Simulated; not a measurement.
Input for (MgO)3/(NbN)15 rock salt (110) superlattice on MgO (NbN held in this type, which need not be the stable form):

Input:
```yaml
crystal:
  lattice:
    - [3.007760895, 0.0, 0.0]
    - [0.0, 4.253608445, 0.0]
    - [0.0, 0.0, 28.694039085]
  atoms:
    - { symbol: Mg, position: [0.0, 0.0, 0.0] }
    - { symbol: O, position: [0.0, 0.5, 0.0] }
    - { symbol: Mg, position: [0.5, 0.5, 0.0524109] }
    - { symbol: O, position: [0.5, 0.0, 0.0524109] }
    - { symbol: Mg, position: [0.0, 0.0, 0.1048218] }
    - { symbol: O, position: [0.0, 0.5, 0.1048218] }
    - { symbol: Nb, position: [0.5, 0.5, 0.1591195] }
    - { symbol: N, position: [0.5, 0.0, 0.1591195] }
    - { symbol: Nb, position: [0.0, 0.0, 0.215304] }
    - { symbol: N, position: [0.0, 0.5, 0.215304] }
    - { symbol: Nb, position: [0.5, 0.5, 0.2714885] }
    - { symbol: N, position: [0.5, 0.0, 0.2714885] }
    - { symbol: Nb, position: [0.0, 0.0, 0.327673] }
    - { symbol: N, position: [0.0, 0.5, 0.327673] }
    - { symbol: Nb, position: [0.5, 0.5, 0.3838574] }
    - { symbol: N, position: [0.5, 0.0, 0.3838574] }
    - { symbol: Nb, position: [0.0, 0.0, 0.4400419] }
    - { symbol: N, position: [0.0, 0.5, 0.4400419] }
    - { symbol: Nb, position: [0.5, 0.5, 0.4962264] }
    - { symbol: N, position: [0.5, 0.0, 0.4962264] }
    - { symbol: Nb, position: [0.0, 0.0, 0.5524109] }
    - { symbol: N, position: [0.0, 0.5, 0.5524109] }
    - { symbol: Nb, position: [0.5, 0.5, 0.6085954] }
    - { symbol: N, position: [0.5, 0.0, 0.6085954] }
    - { symbol: Nb, position: [0.0, 0.0, 0.6647799] }
    - { symbol: N, position: [0.0, 0.5, 0.6647799] }
    - { symbol: Nb, position: [0.5, 0.5, 0.7209644] }
    - { symbol: N, position: [0.5, 0.0, 0.7209644] }
    - { symbol: Nb, position: [0.0, 0.0, 0.7771488] }
    - { symbol: N, position: [0.0, 0.5, 0.7771488] }
    - { symbol: Nb, position: [0.5, 0.5, 0.8333333] }
    - { symbol: N, position: [0.5, 0.0, 0.8333333] }
    - { symbol: Nb, position: [0.0, 0.0, 0.8895178] }
    - { symbol: N, position: [0.0, 0.5, 0.8895178] }
    - { symbol: Nb, position: [0.5, 0.5, 0.9457023] }
    - { symbol: N, position: [0.5, 0.0, 0.9457023] }
basis:
  ecutwfc: 420
  ecutrho_ratio: 4
  xc_grid: 2
kpoints:
  mp_grid: { grid: [12, 9, 2] }
hamiltonian:
  xc: pbe
  dispersion: none
  pseudopotentials: { kind: paw }
scf:
  n_extra_bands: 42
  occupations: { method: fermi_dirac, width: 0.05 }
output:
  forces: true
  stress: true
relax:
  f_tol: 0.02
  max_steps: 60
  cell: { fix: [a, b, angles], stress_tol: 0.08 }
```

These are PBE (plane waves to 420 eV, PAW) values and carry that method's errors. Scalar-relativistic, without spin–orbit coupling; the runs are not spin-polarised. Its k-point mesh 12×9×2, Fermi–Dirac width 0.05 eV.

Write the closing report of this run, without the band table and long remarks, to eight decimals at most.


```
SCF converged after 6 iterations
Free energy (F): -81554.415205 eV
Harris-Foulkes:  -81554.415205 eV  (|F-HF|=2.76e-10)
Internal energy: -81554.308216 eV  (E = F + TS)
E sigma→0 (E₀):  -81554.361710 eV
Entropy (-TS):   -0.106989 eV (-2.972 meV/atom)
Fermi energy:    18.832859 eV
--- Per-component energies (eV) ---
  E_band       = -1055.745431
  E_kinetic    = 8706.927286
  E_local      = -16026.891265  (includes V_loc(G=0)·N_el)
  E_nonlocal   = 2886.469046
  E_hartree    = 5118.607167
  E_xc         = -3877.897677
  E_vxc        = -4783.603017  (∫ρ·V_xc dr)
  E_paw        = -49352.446758  (= ΣΔE_a)
  E_vpaw       = -2075.870898  (= ΣTr[D̂ρ^β])
  E_aug_tail   = 0.008918  (compensation charges beyond the density's cutoff)
  E_ewald      = -29009.084934
  E_smearing   = -0.106989  (= −TS)
  E_closure    = 0.000000  (closes the sum)
  Σ components = -81554.415205   (vs F -81554.415205, Δ=0.00e0)
--- Forces (eV/Å), atoms counted from 1 ---
  atom   1  Mg     0.00000000    0.00000000    -0.00543084
  atom   2  O      0.00000000     0.00000000     0.00808920
  atom   3  Mg     0.00000000    0.00000000     0.00000000
  atom   4  O     0.00000000     0.00000000     0.00000000
  atom   5  Mg     0.00000000     0.00000000     0.00543084
  atom   6  O      0.00000000    0.00000000    -0.00808920
  atom   7  Nb     0.00000000    0.00000000    -0.00130483
  atom   8  N      0.00000000    0.00000000    -0.00943050
  atom   9  Nb     0.00000000     0.00000000     0.00505722
  atom  10  N      0.00000000     0.00000000     0.00047507
  atom  11  Nb     0.00000000    0.00000000    -0.00298790
  atom  12  N      0.00000000     0.00000000     0.00135310
  atom  13  Nb     0.00000000     0.00000000     0.00443680
  atom  14  N      0.00000000    0.00000000    -0.00112488
  atom  15  Nb     0.00000000    0.00000000    -0.00054045
  atom  16  N      0.00000000    0.00000000    -0.00026261
  atom  17  Nb     0.00000000    0.00000000    -0.00054057
  atom  18  N      0.00000000     0.00000000     0.00026133
  atom  19  Nb     0.00000000     0.00000000     0.00015189
  atom  20  N      0.00000000    0.00000000    -0.00073634
  atom  21  Nb    0.00000000     0.00000000     0.00000000
  atom  22  N      0.00000000     0.00000000     0.00000000
  atom  23  Nb     0.00000000    0.00000000    -0.00015189
  atom  24  N      0.00000000     0.00000000     0.00073634
  atom  25  Nb     0.00000000     0.00000000     0.00054057
  atom  26  N      0.00000000    0.00000000    -0.00026133
  atom  27  Nb     0.00000000     0.00000000     0.00054045
  atom  28  N      0.00000000     0.00000000     0.00026261
  atom  29  Nb     0.00000000    0.00000000    -0.00443680
  atom  30  N      0.00000000     0.00000000     0.00112488
  atom  31  Nb     0.00000000     0.00000000     0.00298790
  atom  32  N      0.00000000    0.00000000    -0.00135310
  atom  33  Nb     0.00000000    0.00000000    -0.00505722
  atom  34  N      0.00000000    0.00000000    -0.00047507
  atom  35  Nb     0.00000000     0.00000000     0.00130483
  atom  36  N      0.00000000     0.00000000     0.00943050
  max |Σ_I F_I| component: 7.73e-29 eV/Å
--- Stress (GPa, compression-positive) ---
        7.275197       0.000000      0.000000
        0.000000      14.443233       0.000000
       0.000000       0.000000      -0.016286
  P = ⅓ Tr σ = 7.2340 GPa (72.340 kbar)
--- Relaxed structure (9 steps of the walk, 9 accepted, 2 SCFs on fresh bases) ---
  F+E_penalty+E_count = -81554.41520508 eV   max|allowed force component| = 9.431e-3 eV/Å   (the final SCF, on the basis selected at the relaxed cell)
  cell:  # Å, volume = 375.7539 Å³
    - [3.00776090, 0.0, 0.0]
    - [0.0, 4.25360845, 0.0]
    - [0.0, 0.0, 29.36991655]
  atoms:
    - { symbol: Mg, position: [0.0, 0.0, 0.00137620] }
    - { symbol: O, position: [0.0, 0.50000000, 0.00120822] }
    - { symbol: Mg, position: [0.5, 0.50000000, 0.0524109] }
    - { symbol: O, position: [0.5, 0.0, 0.0524109] }
    - { symbol: Mg, position: [0.0, 0.0, 0.10344560] }
    - { symbol: O, position: [0.0, 0.50000000, 0.10361358] }
    - { symbol: Nb, position: [0.5, 0.50000000, 0.16527771] }
    - { symbol: N, position: [0.5, 0.0, 0.15556538] }
    - { symbol: Nb, position: [0.0, 0.0, 0.21056048] }
    - { symbol: N, position: [0.0, 0.50000000, 0.22056875] }
    - { symbol: Nb, position: [0.5, 0.50000000, 0.27856600] }
    - { symbol: N, position: [0.5, 0.0, 0.26753157] }
    - { symbol: Nb, position: [0.0, 0.0, 0.32262685] }
    - { symbol: N, position: [0.0, 0.50000000, 0.33393052] }
    - { symbol: Nb, position: [0.5, 0.50000000, 0.39070266] }
    - { symbol: N, position: [0.5, 0.0, 0.37994619] }
    - { symbol: Nb, position: [0.0, 0.0, 0.43580561] }
    - { symbol: N, position: [0.0, 0.50000000, 0.44564656] }
    - { symbol: Nb, position: [0.5, 0.50000000, 0.50016299] }
    - { symbol: N, position: [0.5, 0.0, 0.49394774] }
    - { symbol: Nb, position: [0.0, 0.0, 0.55241090] }
    - { symbol: N, position: [0.0, 0.50000000, 0.55241090] }
    - { symbol: Nb, position: [0.5, 0.50000000, 0.60465881] }
    - { symbol: N, position: [0.5, 0.0, 0.61087406] }
    - { symbol: Nb, position: [0.0, 0.0, 0.66901619] }
    - { symbol: N, position: [0.0, 0.50000000, 0.65917524] }
    - { symbol: Nb, position: [0.5, 0.50000000, 0.71411914] }
    - { symbol: N, position: [0.5, 0.0, 0.72487561] }
    - { symbol: Nb, position: [0.0, 0.0, 0.78219495] }
    - { symbol: N, position: [0.0, 0.50000000, 0.77089128] }
    - { symbol: Nb, position: [0.5, 0.50000000, 0.82625580] }
    - { symbol: N, position: [0.5, 0.0, 0.83729023] }
    - { symbol: Nb, position: [0.0, 0.0, 0.89426132] }
    - { symbol: N, position: [0.0, 0.50000000, 0.88425305] }
    - { symbol: Nb, position: [0.5, 0.50000000, 0.93954409] }
    - { symbol: N, position: [0.5, 0.0, 0.94925642] }
```

Cost: around 50 core-minutes (rough).
